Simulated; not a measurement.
PbTiO3 (tetragonal perovskite), cell Ti18Pb18O54, begun in the crystal structure, above the temperature where the real material changes phase or loses its order [in the run: it stayed crystalline; mean temperature 1198 K (target 1170 K); under uneven stress (diagonal components 1.5 GPa apart); cell edges +1, +1, +12 % from the start crystal's; besides heat or pressure, so large a change may be the level's miss, or another phase or state]; MD at a mean temperature of 1198 K and a mean pressure of 0.4 GPa, 3.1 ps sampled (in preparation the cell's angles were held), k-points: Γ only, no spin polarisation or spin-orbit coupling.

Prepared at the same level. On the run's last frame a denser k-mesh moved the forces by 0.039 eV/Å rms, the static pressure by -0.08 GPa and the free energy by -4 meV/atom, which is about how far such values are converged. Warnings of the run: stress scf threshold loose, symmetry auto disabled.

**Question.** Predict the Ti-O-Ti angle; density from PBE.

**Answer.** 
| Item | Value |
|---|---|
| Ti-O-Ti angle | mean 154°, spread 10°, most frequent near 154° |
| density | 7.01 g/cm³ |
